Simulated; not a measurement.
Structure of 3C silicon carbide, Ge interstitial (periodic cell): The frame is taken from a snapshot of dynamics held at 900 K (mean kinetic temperature of the stretch 892 K), run with the CHGNet potential and a short-range wall. The name is that of the starting crystal, which the dynamics can distort; the cell is held at a set size, which can lie a per cent or two off the relaxed lattice, and any defect was built in by hand and is neutral. The stretch lasted under a few ps.

```xyz
65
Lattice="8.8141 0.0000 0.0000 0.0000 8.8141 0.0000 0.0000 0.0000 8.8141" Properties=species:S:1:pos:R:3 pbc="T T T"
Si     0.1659     0.0902     0.0756
C      1.0662     1.1510     3.3022
Si     0.0319     2.2372     2.2228
C      1.1373     3.3095     1.1404
Si     2.2481     0.0023     2.3127
C      3.3610     1.0280     1.0385
Si     2.4378     2.1912     0.0534
C      3.1996     3.1137     3.2027
Si     0.0565     8.8026     4.3252
C      1.3039     1.1303     7.8741
Si     0.1569     2.0180     6.7112
C      1.1137     3.1387     5.5013
Si     2.2142     8.7879     6.5904
C      3.3242     1.0657     5.5326
Si     2.1914     2.1551     4.4295
C      3.1709     3.4120     7.7364
Si     0.1240     4.3881     8.8088
C      1.1104     5.5989     3.3385
Si     0.0670     6.5347     2.1201
C      1.3226     7.7055     1.0452
Si     2.0989     4.4823     2.1475
C      3.1460     5.7073     1.1273
Si     2.2527     6.6337     8.6251
C      3.4193     7.7744     3.4423
Si     0.1112     4.6435     4.4584
C      1.1844     5.3946     7.6501
Si     0.0826     6.5884     6.5956
C      1.1450     7.6415     5.5309
Si     2.3022     4.4412     6.5179
C      3.3075     5.4089     5.4577
Si     2.1629     6.5373     4.4580
C      3.3568     7.7734     7.6285
Si     4.5204     8.7416     0.1355
C      5.6744     0.9018     3.1731
Si     4.4361     2.1997     2.0887
C      5.3328     3.2819     0.9735
Si     6.8175     8.6152     2.0680
C      7.6523     1.1665     1.1514
Si     6.4622     2.0736     0.0028
C      7.7388     3.4467     3.3549
Si     4.4129     0.0158     4.4555
C      5.4321     0.9497     7.7338
Si     4.2447     2.1451     6.6654
C      5.4334     3.1724     5.4146
Si     6.6747     8.6630     6.4912
C      7.8195     0.9062     5.5956
Si     6.5533     2.0090     4.3145
C      7.6139     3.4216     7.7485
Si     4.1430     4.6302     0.0237
C      5.5113     5.3485     3.1396
Si     4.3240     6.6114     2.2284
C      5.5437     7.6936     1.1113
Si     6.5088     4.4205     2.0854
C      7.7938     5.3253     1.0700
Si     6.7282     6.6608     0.0847
C      7.7649     7.6364     3.1893
Si     4.3422     4.1770     4.3246
C      5.2308     5.7145     7.9480
Si     4.3446     6.7337     6.5032
C      5.6875     7.6179     5.3664
Si     6.4472     4.7301     7.0659
C      7.5813     5.5967     5.6308
Si     6.5654     6.4442     4.3111
C      7.9665     7.8325     7.7490
Ge     7.3903     3.5127     5.6508
```

Level of theory: PBE, scalar-relativistic without spin-orbit coupling (plane waves to 420 eV, PAW). Sampling: a 2×2×2 Γ-centred mesh; Fermi-Dirac width 0.02 eV; no spin polarisation.

Problem. What static pressure (without the ions' kinetic part) does the frame have on this sampling and cutoff?

Solution. 3.84 GPa

Problem. Give the forces on the atoms.

Solution. 
| atom | Fx | Fy | Fz |
|---|---|---|---|
| Si1 | -0.67 | -0.45 | 0.51 |
| C2 | 1.00 | -1.54 | -0.10 |
| Si3 | -1.47 | 1.01 | 0.19 |
| C4 | 0.19 | -0.90 | -1.17 |
| Si5 | 0.50 | -0.08 | -1.50 |
| C6 | 0.70 | -0.24 | 2.55 |
| Si7 | -3.11 | 1.03 | 0.19 |
| C8 | 1.02 | 2.40 | 0.41 |
| Si9 | -0.72 | -1.39 | 0.85 |
| C10 | -0.99 | -0.36 | -1.89 |
| Si11 | -0.35 | 0.46 | -0.22 |
| C12 | 0.47 | 3.07 | 0.90 |
| Si13 | 0.05 | 0.49 | 0.72 |
| C14 | -1.18 | 0.02 | -0.74 |
| Si15 | 0.10 | -0.55 | -0.89 |
| C16 | 2.65 | -0.80 | -0.40 |
| Si17 | -1.00 | -0.99 | -0.78 |
| C18 | 0.64 | -0.66 | -1.49 |
| Si19 | 0.05 | 1.09 | -0.41 |
| C20 | -2.68 | 0.23 | 1.09 |
| Si21 | 1.36 | -0.73 | 1.41 |
| C22 | 0.58 | -2.10 | 0.61 |
| Si23 | -0.75 | 0.82 | 0.94 |
| C24 | -2.64 | -2.06 | -1.60 |
| Si25 | -0.01 | -2.64 | -0.92 |
| C26 | -0.75 | 1.88 | -0.23 |
| Si27 | -0.79 | 0.34 | 1.77 |
| C28 | -0.13 | 1.12 | -1.01 |
| Si29 | -2.94 | -2.62 | 0.91 |
| C30 | 1.84 | 1.53 | -1.30 |
| Si31 | 2.34 | 1.68 | -0.35 |
| C32 | -0.27 | -0.32 | 0.72 |
| Si33 | -2.21 | 0.35 | -2.84 |
| C34 | -2.26 | 1.32 | 0.48 |
| Si35 | -0.31 | -2.06 | 1.63 |
| C36 | 1.39 | 1.78 | 0.09 |
| Si37 | -2.77 | 2.70 | 1.23 |
| C38 | 2.20 | -0.48 | -1.07 |
| Si39 | 0.94 | 1.84 | -0.59 |
| C40 | -0.58 | -1.15 | -1.51 |
| Si41 | 2.99 | 0.27 | -0.63 |
| C42 | 1.20 | 1.06 | -1.69 |
| Si43 | 2.55 | 0.85 | 0.69 |
| C44 | -1.07 | -0.99 | 1.09 |
| Si45 | 0.16 | 0.63 | 2.95 |
| C46 | -0.15 | 1.84 | -1.60 |
| Si47 | 0.45 | -1.41 | -1.73 |
| C48 | 0.76 | -2.01 | 1.17 |
| Si49 | 1.26 | -3.20 | 0.89 |
| C50 | -2.94 | 2.52 | 2.95 |
| Si51 | 1.52 | 0.60 | 0.45 |
| C52 | 0.80 | -1.85 | 1.20 |
| Si53 | 2.53 | -3.39 | -0.93 |
| C54 | -0.71 | 3.00 | 0.27 |
| Si55 | 0.30 | -0.33 | -1.13 |
| C56 | 1.34 | -1.58 | 1.78 |
| Si57 | 0.10 | 1.78 | -0.91 |
| C58 | 2.05 | 0.84 | -2.41 |
| Si59 | 1.40 | -1.62 | 0.14 |
| C60 | -3.39 | 0.54 | 1.40 |
| Si61 | -1.27 | 2.47 | 2.26 |
| C62 | 1.13 | -0.18 | -0.26 |
| Si63 | 0.75 | 1.02 | -1.50 |
| C64 | -2.55 | -2.01 | -0.26 |
| Ge65 | 1.35 | -1.88 | -0.40 |
(forces in eV/Å)
